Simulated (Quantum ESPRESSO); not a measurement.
## A self-consistent single point of BaMg14Al (P-6m2, 16 atoms in the cell) with Quantum ESPRESSO

Computed with PBEsol, GBRV 1.5 ultrasoft (PBESOL) pseudopotentials (plane waves; Quantum ESPRESSO 7.5).

Input as run:

```fortran
&CONTROL
   calculation = 'scf',
   prefix = 'scf',
   outdir = './tmp/',
   pseudo_dir = './',
   tprnfor = .true.,
   tstress = .true.,
/
&SYSTEM
   ibrav = 0,
   nat = 16,
   ntyp = 3,
   ecutwfc = 40,
   ecutrho = 200,
   occupations = 'smearing',
   smearing = 'fd',
   degauss = 0.0036749,
/
&ELECTRONS
   conv_thr = 1e-10,
/
ATOMIC_SPECIES
Ba   137.3270  ba_pbesol_v1.uspp.F.UPF
Mg    24.3050  mg_pbesol_v1.4.uspp.F.UPF
Al    26.9815  al_pbesol_v1.uspp.F.UPF
ATOMIC_POSITIONS {angstrom}
Ba    0.00000000    0.00000000    5.31087500
Mg    4.89376797    2.82541826    0.00000000
Mg    3.28104991    0.03210864    0.00000000
Mg    1.66833185    2.82541826    0.00000000
Mg   -1.57674135    2.87829806    5.31087500
Mg    0.00000000    5.60929418    5.31087500
Mg    1.57674135    2.87829806    5.31087500
Mg   -1.60919093    4.71769692    2.47741697
Mg    1.60919093    4.71769692    8.14433303
Mg    0.00000000    1.93049647    2.47741697
Mg   -1.60919093    4.71769692    8.14433303
Mg    1.60919093    4.71769692    2.47741697
Mg    0.00000000    1.93049647    8.14433303
Mg    3.28104991    1.89431505    2.72405401
Mg    3.28104991    1.89431505    7.89769600
Al    0.00000000    0.00000000    0.00000000
K_POINTS {automatic}
6 6 3  0 0 0
CELL_PARAMETERS {angstrom}
   6.56209983     0.00000000     0.00000000
  -3.28104991     5.68294515     0.00000000
   0.00000000     0.00000000    10.62175000
```

Output, abridged:

```
     Message from routine setup:
     using ibrav=0 with symmetry is DISCOURAGED, use correct ibrav instead
     G-vector sticks info
     --------------------
     sticks:   dense  smooth     PW     G-vecs:    dense   smooth      PW
     Sum        2107    1675    475               127645    91239   13393

     bravais-lattice index     =            0
     lattice parameter (alat)  =      12.4006  a.u.
     unit-cell volume          =    2673.0616 (a.u.)^3
     number of atoms/cell      =           16
     number of atomic types    =            3
     number of electrons       =       153.00
     number of Kohn-Sham states=           92
     kinetic-energy cutoff     =      40.0000  Ry
     charge density cutoff     =     200.0000  Ry
     scf convergence threshold =      1.0E-10
     mixing beta               =       0.7000
     number of iterations used =            8  plain     mixing
     Exchange-correlation= SLA  PW   PSX  PSC
                           (   1   4  10   8   0   0   0)

     crystal axes: (cart. coord. in units of alat)
               a(1) = (   1.000000   0.000000   0.000000 )
               a(2) = (  -0.500000   0.866025   0.000000 )
               a(3) = (   0.000000   0.000000   1.618651 )

     reciprocal axes: (cart. coord. in units 2 pi/alat)
               b(1) = (  1.000000  0.577350 -0.000000 )
               b(2) = (  0.000000  1.154701  0.000000 )
               b(3) = (  0.000000 -0.000000  0.617798 )

     ./ba_pbesol_v1.uspp.F.UPF
     Pseudo is Ultrasoft + core correction, Zval = 10.0
     Using radial grid of  907 points,  7 beta functions with:
     Q(r) pseudized with  6 coefficients,  rinner =    1.700   1.700   1.700
                                                       1.700   1.700   1.700
                                                       1.700

     ./mg_pbesol_v1.4.uspp.F.UPF
     Pseudo is Ultrasoft, Zval = 10.0
   [... lines left out ...]
        k(    3) = (   0.0000000   0.1924501   0.0000000), wk =   0.1111111
        k(    4) = (   0.0000000   0.1924501   0.2059328), wk =   0.2222222
        k(    5) = (   0.0000000   0.3849002   0.0000000), wk =   0.1111111
        k(    6) = (   0.0000000   0.3849002   0.2059328), wk =   0.2222222
        k(    7) = (   0.0000000  -0.5773503   0.0000000), wk =   0.0555556
        k(    8) = (   0.0000000  -0.5773503   0.2059328), wk =   0.1111111
        k(    9) = (   0.1666667   0.2886751   0.0000000), wk =   0.1111111
        k(   10) = (   0.1666667   0.2886751   0.2059328), wk =   0.2222222
        k(   11) = (   0.1666667   0.4811252   0.0000000), wk =   0.2222222
        k(   12) = (   0.1666667   0.4811252   0.2059328), wk =   0.4444444
        k(   13) = (   0.3333333   0.5773503   0.0000000), wk =   0.0370370
        k(   14) = (   0.3333333   0.5773503   0.2059328), wk =   0.0740741

     Dense  grid:   127645 G-vectors     FFT dimensions: (  60,  60,  96)

     Smooth grid:    91239 G-vectors     FFT dimensions: (  50,  50,  81)

     Initial potential from superposition of free atoms

     starting charge     148.7806, renormalised to     153.0000

     negative rho (up, down):  9.980E-02 0.000E+00
     Self-consistent Calculation

     iteration #  1     ecut=    40.00 Ry     beta= 0.70
     Davidson diagonalization with overlap
     ethr =  1.00E-02,  avg # of iterations =  5.9

     negative rho (up, down):  8.491E-02 0.000E+00

     total energy              =   -1827.75535156 Ry
     estimated scf accuracy    <       2.18174155 Ry

     iteration #  2     ecut=    40.00 Ry     beta= 0.70
     Davidson diagonalization with overlap
     ethr =  1.43E-03,  avg # of iterations =  2.9

     negative rho (up, down):  8.502E-02 0.000E+00

     total energy              =   -1828.11305403 Ry
     estimated scf accuracy    <       0.89311446 Ry

     iteration #  3     ecut=    40.00 Ry     beta= 0.70
     Davidson diagonalization with overlap
     ethr =  5.84E-04,  avg # of iterations =  2.9

     negative rho (up, down):  8.391E-02 0.000E+00

     total energy              =   -1828.17732507 Ry
     estimated scf accuracy    <       0.78507946 Ry

   [... 8 blocks of this kind left out ...]

     iteration # 12     ecut=    40.00 Ry     beta= 0.70
     Davidson diagonalization with overlap
     ethr =  8.49E-12,  avg # of iterations =  2.0

     negative rho (up, down):  8.495E-02 0.000E+00

     total energy              =   -1828.38684283 Ry
     estimated scf accuracy    <          1.6E-09 Ry

     iteration # 13     ecut=    40.00 Ry     beta= 0.70
     Davidson diagonalization with overlap
     ethr =  1.04E-12,  avg # of iterations =  2.6

     negative rho (up, down):  8.495E-02 0.000E+00
     End of self-consistent calculation

          k = 0.0000 0.0000 0.0000 ( 11453 PWs)   bands (ev):

   -70.3254 -70.3254 -70.2720 -70.2710 -70.2710 -70.1990 -70.1990 -70.1980
   -70.1980 -70.1980 -70.1980 -70.1873 -70.1862 -70.1862 -37.2835 -37.2835
   -37.2835 -37.2834 -37.2834 -37.2834 -37.2418 -37.2352 -37.2333 -37.2333
   -37.2329 -37.2329 -37.2241 -37.2241 -37.2232 -37.1734 -37.1734 -37.1703
   -37.1696 -37.1660 -37.1631 -37.1631 -37.1631 -37.1631 -37.1591 -37.1591
   -37.1590 -37.1590 -37.1586 -37.1586 -37.1529 -37.1526 -37.1498 -37.1489
   -37.1489 -37.1489 -37.1489 -37.1348 -37.1341 -37.1341 -37.1335 -37.1335
   -22.1396  -7.5960  -7.5960  -7.5474  -1.3717   0.2566   0.3551   2.6178
     3.1785   3.1785   3.2824   3.2824   3.4103   3.7338   3.8310   4.4344
     4.4344   4.4472   4.4964   4.4964   4.6170   4.6170   4.7738   5.1663
     5.7083   5.7083   6.3547   7.3282   7.3282   8.0760   8.0760   8.1790
     8.1790   8.2510   8.5757   8.6185

          k = 0.0000 0.0000 0.2059 ( 11422 PWs)   bands (ev):

   -70.3254 -70.3254 -70.2720 -70.2710 -70.2710 -70.1990 -70.1990 -70.1980
   -70.1980 -70.1980 -70.1980 -70.1873 -70.1862 -70.1862 -37.2835 -37.2835
   -37.2835 -37.2834 -37.2834 -37.2834 -37.2418 -37.2352 -37.2333 -37.2333
   -37.2329 -37.2329 -37.2241 -37.2241 -37.2232 -37.1734 -37.1734 -37.1703
   -37.1696 -37.1660 -37.1634 -37.1634 -37.1629 -37.1629 -37.1594 -37.1590
   -37.1590 -37.1587 -37.1587 -37.1586 -37.1528 -37.1526 -37.1497 -37.1490
   -37.1490 -37.1488 -37.1488 -37.1348 -37.1341 -37.1341 -37.1335 -37.1335
   -22.1396  -7.5960  -7.5960  -7.5474  -1.2989  -0.3162   1.2208   2.2378
     3.0245   3.2036   3.2036   3.3584   3.3584   3.5465   3.8068   3.8068
     3.9548   4.4681   4.7537   4.7537   5.2251   5.3665   5.3665   5.5643
     5.5643   5.7347   6.7219   6.7219   6.8375   6.9839   7.1961   7.1961
     7.4607   8.8729   9.4537   9.4537

   [... 12 blocks of this kind left out ...]

     the Fermi energy is     5.4898 ev

!    total energy              =   -1828.38684283 Ry
     estimated scf accuracy    <          5.3E-12 Ry
     smearing contrib. (-TS)   =      -0.00645231 Ry
   [... lines left out ...]
     atom    5 type  2   force =     0.00071372    0.00041206    0.00000000
     atom    6 type  2   force =     0.00000000   -0.00082413   -0.00000000
     atom    7 type  2   force =    -0.00071372    0.00041206   -0.00000000
     atom    8 type  2   force =    -0.00251993    0.00145488   -0.00291231
     atom    9 type  2   force =     0.00251993    0.00145488    0.00291231
     atom   10 type  2   force =     0.00000000   -0.00290977   -0.00291231
     atom   11 type  2   force =    -0.00251993    0.00145488    0.00291231
     atom   12 type  2   force =     0.00251993    0.00145488   -0.00291231
     atom   13 type  2   force =    -0.00000000   -0.00290977    0.00291231
     atom   14 type  2   force =     0.00000000    0.00000000    0.00166531
     atom   15 type  2   force =    -0.00000000   -0.00000000   -0.00166531
     atom   16 type  3   force =     0.00000000    0.00000000    0.00000000

     Total force =     0.011114     Total SCF correction =     0.000007

     negative rho (up, down):  8.495E-02 0.000E+00
          total   stress  (Ry/bohr**3)                   (kbar)     P=       -8.32
  -0.00003976   0.00000000   0.00000000           -5.85        0.00        0.00
   0.00000000  -0.00003976  -0.00000000            0.00       -5.85       -0.00
   0.00000000  -0.00000000  -0.00009011            0.00       -0.00      -13.26

   JOB DONE.
```

The run converged in 13 iterations.

The starting cell comes from a database of computed structures (which also holds hypothetical and non-ambient phases and stackings), without a prior relaxation at this level.

Cost on one core of a shared machine: roughly 10 min.
